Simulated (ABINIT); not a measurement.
## ABINIT run on Si2W (I4/mmm, 3 atoms in the cell): self-consistent single point

Computed with PBE, norm-conserving pseudopotentials (PseudoDojo nc-sr-05 PBE standard) (plane waves; ABINIT).

Input as run:

```
# Si2W, PseudoDojo nc-sr-05 PBE standard
pp_dirpath "./"
pseudos "Si.upf, W.upf"
acell 4.4183846707 4.4183846707 4.4183846707 Angstrom
rprim
        -0.3560049921    0.3560049921    0.8640144045
         0.3560049921   -0.3560049921    0.8640144045
         0.3560049921    0.3560049921   -0.8640144045
natom 3
ntypat 2
znucl 14 74
typat 1 1 2
xred
         0.3349900000    0.3349900000    0.0000000000
         0.6650100000    0.6650100000    0.0000000000
         0.0000000000    0.0000000000    0.0000000000
ecut 1007 eV
ixc 11
occopt 3
tsmear 0.05 eV
nband 16
kptopt 1
ngkpt 15 15 15
nshiftk 1
shiftk 0 0 0
nstep 100
tolvrs 1.0e-11
prtwf 0
prtden 0
enunit 1
```

Output (repeated stretches shortened):

```
 Symmetries : space group I4/m m m (#139); Bravais tI (body-center tetrag.)

 -outvars: echo values of preprocessed input variables --------
            acell      8.3495369774E+00  8.3495369774E+00  8.3495369774E+00 Bohr
             ecut      3.70065707E+01 Hartree
           enunit           1
              ixc          11
         kptrlatt       15    0    0      0   15    0      0    0   15
          kptrlen      8.91743054E+01
            natom           3
            nband          16
            ngfft          48      48      48
             nkpt         288
            nstep         100
             nsym          16
           ntypat           2
           occopt           3
            rprim     -3.5600499210E-01  3.5600499210E-01  8.6401440450E-01
                       3.5600499210E-01 -3.5600499210E-01  8.6401440450E-01
                       3.5600499210E-01  3.5600499210E-01 -8.6401440450E-01
          spgroup         139
           tolvrs      1.00000000E-11
           tsmear      1.83746627E-03 Hartree
            typat      1  1  2
             xred      3.3499000000E-01  3.3499000000E-01  0.0000000000E+00
                       6.6501000000E-01  6.6501000000E-01  0.0000000000E+00
                       0.0000000000E+00  0.0000000000E+00  0.0000000000E+00
            znucl       14.00000   74.00000

== DATASET  1 ==================================================================

 Exchange-correlation functional for the present dataset will be:
  GGA: Perdew-Burke-Ernzerhof functional - ixc=11
 Citation for XC functional:
  J.P.Perdew, K.Burke, M.Ernzerhof, PRL 77, 3865 (1996)

 Real(R)+Recip(G) space primitive vectors, cartesian coordinates (Bohr,Bohr^-1):
 R(1)= -2.9724768  2.9724768  7.2141202  G(1)=  0.0000000  0.1682099  0.0693085
 R(2)=  2.9724768 -2.9724768  7.2141202  G(2)=  0.1682099  0.0000000  0.0693085
 R(3)=  2.9724768  2.9724768 -7.2141202  G(3)=  0.1682099  0.1682099  0.0000000
 Unit cell volume ucvol=  2.5496486E+02 bohr^3
 Angles (23,13,12)=  1.38289899E+02  1.38289899E+02  6.04592941E+01 degrees

 getcut: wavevector=  0.0000  0.0000  0.0000  ngfft=  48  48  48
         ecut(hartree)=     37.007   => boxcut(ratio)=   2.09937

12 -101130 2 -1 1510                          pspcod,pspxc,lmax,lloc,mmax
     nproj     2     2     2     0

12 -101130 3 -1 1396                          pspcod,pspxc,lmax,lloc,mmax
     nproj     2     2     2     2

   6.68664218E+02                                ecore*ucvol(ha*bohr**3)

_setup2: Arith. and geom. avg. npw (full set) are    2741.527    2741.514

--- !BeginCycle
solver: {iscf: 7, nstep: 100, nline: 4, wfoptalg: 0, }
tolerances: {tolvrs: 1.00E-11, }
...

     iter   Etot(hartree)      deltaE(h)  residm     vres2
 ETOT  1  -84.308540436270    -8.431E+01 1.488E-01 2.741E+01
 ETOT  2  -84.342295420223    -3.375E-02 9.367E-02 3.408E+01
 ETOT  3  -84.344890661512    -2.595E-03 5.675E-02 1.021E+00
 ETOT  4  -84.344968941322    -7.828E-05 1.002E-02 1.614E-03
 ETOT  5  -84.344969128265    -1.869E-07 1.990E-02 1.709E-04
 ETOT  6  -84.344969141666    -1.340E-08 2.830E-03 3.032E-06
 ETOT  7  -84.344969141954    -2.874E-10 2.767E-03 3.490E-08
 ETOT  8  -84.344969141958    -4.547E-12 1.105E-03 1.590E-09
 ETOT  9  -84.344969141958    -9.948E-14 1.036E-03 1.748E-11
 ETOT 10  -84.344969141956     2.160E-12 1.067E-03 3.110E-14

 At SCF step   10       vres2   =  3.11E-14 < tolvrs=  1.00E-11 =>converged.

 Cartesian components of stress tensor (hartree/bohr^3)
  sigma(1 1)= -6.91138868E-04  sigma(3 2)=  0.00000000E+00
  sigma(2 2)= -6.91138868E-04  sigma(3 1)=  0.00000000E+00
  sigma(3 3)= -8.57891612E-04  sigma(2 1)=  0.00000000E+00

 ----iterations are completed or convergence reached----

 reduced coordinates (array xred) for    3 atoms
       0.334990000000      0.334990000000      0.000000000000
       0.665010000000      0.665010000000      0.000000000000
       0.000000000000      0.000000000000      0.000000000000
 cartesian forces (eV/Angstrom) at end:
    1     -0.00000000000000    -0.00000000000000    -0.31543923356577
    2      0.00000000000000     0.00000000000000     0.31543923356577
    3      0.00000000000000    -0.00000000000000    -0.00000000000000
 frms,max,avg= 1.4869948E-01 3.1543923E-01   0.000E+00  0.000E+00  0.000E+00 e/A
 length scales=  8.349536977363  8.349536977363  8.349536977363 bohr
              =  4.418384670700  4.418384670700  4.418384670700 angstroms
 Fermi (or HOMO) energy (eV) =  14.79593   Average Vxc (eV)= -12.90603
 Eigenvalues (   eV  ) for nkpt= 288  k points:
 kpt#   1, nband= 16, wtk=  0.00030, kpt=  0.0000  0.0000  0.0000 (reduced coord)
 -58.91245  -23.23750  -23.18501  -23.18501    0.15325    7.50042   11.14592   11.21549
  11.75727   11.75727   15.44573   17.51255   17.99008   18.03224   18.03224   19.84971
 prteigrs : prtvol=0 or 1, do not print more k-points.

--- !EnergyTerms
comment             : Components of total free energy in Hartree
kinetic             :  2.40673162706319E+01
hartree             :  1.33376194670220E+01
xc                  : -1.99610777737081E+01
Ewald energy        : -6.40762726625187E+01
psp_core            :  2.62257402905838E+00
local_psp           : -5.40154250529385E+01
non_local_psp       :  1.36803665496643E+01
internal            : -8.43448991727888E+01
'-kT*entropy'       : -6.99691672907959E-05
total_energy        : -8.43449691419561E+01
total_energy_eV     : -2.29514333198162E+03
band_energy         : -4.63084341207161E+00
...

-Cartesian components of stress tensor (GPa)         [Pressure=  2.1969E+01 GPa]
- sigma(1 1)= -2.03340041E+01  sigma(3 2)=  0.00000000E+00
- sigma(2 2)= -2.03340041E+01  sigma(3 1)=  0.00000000E+00
- sigma(3 3)= -2.52400384E+01  sigma(2 1)=  0.00000000E+00

 Calculation completed.
```

The run converged in 10 iterations.

The starting cell comes from a database of computed structures (which also holds hypothetical and non-ambient phases and stackings), without a prior relaxation at this level. Its lattice was rescaled by a random factor within 2.5 % of one. Spin polarisation is off. With a pressure of about 22 GPa the cell is away from its equilibrium volume at this level.

Cost on one core of a shared machine: roughly 10 min.
